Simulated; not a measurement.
Defect: interstitial O in rutile SnO2, neutral cell. The step: a concerted move, in which O travels most; the atom moves 2.99 Å along (0.42, -0.42, 0.28) of the unit cell; the moving atom starts with neighbours O at 1.50; Sn at 2.06 Å and ends with O at 1.50; Sn at 2.06 Å. A PBE band (plane-wave PAW, one k-point at (0.250, 0.250, 0.250), 72 host sites, no spin polarisation, 67 SCF runs with any check of the saddle's order, static, no finite-size correction) gives a forward barrier of 3.43 eV. The saddle point's order was not checked, and it lies on a symmetry element of the cell, where a band can be held. The charge state is imposed; whether it is stable for some Fermi level was not computed. At the saddle point the filled and empty levels lie only about 0.4 eV apart in PBE; a triplet state was not tried there and could lower the barrier. Sites and routes that were not tried may also lie lower.

Single points at the band's start and saddle point can refine it. Rough cost of one point, in units of the band's mean SCF on the same machine:

```json
[
 {"Level": "PBE, a 2×2×2 k-point mesh shifted by half a step", "Cost of one point": "about 5"},
 {"Level": "r2SCAN at 500 eV, one k-point at (0.250, 0.250, 0.250)", "Cost of one point": "about 3"}
]
```

Question: Which of these move the barrier by more than 0.1 eV, and how far does each move it?

Answer: PBE, a 2×2×2 k-point mesh shifted by half a step: +0.01 eV; r2SCAN at 500 eV, one k-point at (0.250, 0.250, 0.250): +0.34 eV. Each functional is compared with PBE at the same k-points.

The program is a first-principles code.
